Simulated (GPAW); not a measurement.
Short convergence ladders for PbTe (I4mm, 2 atoms in the cell)

```xyz
2
Lattice="0.0000 3.2203 3.2203 3.2203 0.0000 3.2203 3.2203 3.2203 0.0000" Properties=species:S:1:pos:R:3 pbc="T T T"
Te     3.2203     3.2203     3.2703
Pb     0.0000     0.0000     0.0000
```

Base method: PBE, GPAW PAW datasets PBE (gpaw-data 1.0.1) (plane waves; GPAW 25.7.0).

Base settings: mode = pw; ecut = 600 eV; xc = PBE; kpts = 3 3 3; mesh shift (steps) = 0 0 0; occupations.name = fermi-dirac; occupations.width = 0.05 eV; nbands = -8; convergence.density = 1e-05 e/electron; convergence.energy = 1e-05 eV/electron.

The count of work is k-points × plane waves × bands × iterations; it is no time. 

**Shifted k-point meshes**

In this ladder: kpts_shift = 0.5 0.5 0.5.

Shifted meshes do not hold Γ, so a gap read on them misses any band edge there.

Only quantities that move along the ladder and can be compared are tabulated.

```tsv
kpts	free energy less the last step's (meV/atom)	pressure (GPa)	largest difference of a force vector from the last step's (eV/Å)	gap on the mesh (eV)	count of work / last
2 2 2	-285.37	0.50	0.073	2.810	0.0042
3 3 3	39.73	2.51	0.038	0.680	0.014
4 4 4	-3.30	2.40	0.002	1.319	0.031
6 6 6	-0.15	2.34	0.001	1.062	0.077
8 8 8	-0.20	2.34	0.000	0.914	0.20
10 10 10	-0.02	2.35	0.001	0.838	0.34
12 12 12	0.00	2.35	0.000	0.795	0.58
14 14 14	0.00	2.35	0.000	0.767	1.0
```

Coarsest kpts that holds the pressure within 1 GPa of the last step, with all finer ones: 3 3 3, at 0.014 of the last step's count of work; the step before is off by 1.8 GPa.

Coarsest kpts that holds the free energy within 2 meV/atom of the last step, with all finer ones: 6 6 6, at 0.077 of the last step's count of work; the step before is off by 3.3 meV/atom.

The gap on the mesh is smallest at 3 3 3, the only odd mesh here: shifted by half a step, it holds the L point, where rock-salt PbTe has its band edges. The even meshes miss L, and their gap falls steadily as they come closer to it.

**The SCF threshold**

Moved along: convergence.energy, convergence.eigenstates.

The mesh stays at the base's, so the ladder's end is converged at best in this setting alone. The row at 1e-05 e/electron is the base run, whose energy and eigenstate thresholds are looser than those of the row before; so its count of work is smaller.

Only quantities that move along the ladder and can be compared are tabulated.

| convergence.density | largest difference of a force vector from the last step's (eV/Å) | count of work / last |
|---|---|---|
| 0.004 e/electron | 0.033 | 0.099 |
| 0.001 e/electron | 0.015 | 0.13 |
| 0.0004 e/electron | 0.004 | 0.16 |
| 0.0001 e/electron | 0.000 | 0.22 |
| 4e-05 e/electron | 0.001 | 0.27 |
| 1e-05 e/electron | 0.000 | 0.23 |
| 4e-06 e/electron | 0.000 | 0.32 |
| 1e-07 e/electron | 0.000 | 0.50 |
| 1e-08 e/electron | 0.000 | 1.0 |

Coarsest convergence.density that holds the forces within 0.02 eV/Å of the last step, with all finer ones: 0.001 e/electron, at 0.13 of the last step's count of work; the step before is off by 0.033 eV/Å.

On the base run: the starting cell has typed, rounded lattice constants, without a prior relaxation at this level. Its lattice was rescaled by up to half a per cent. One atom was moved a little off its site on purpose. Spin-orbit coupling is off. Another mesh or the band path of this cell gives a smaller gap, so this value is not converged in the mesh.
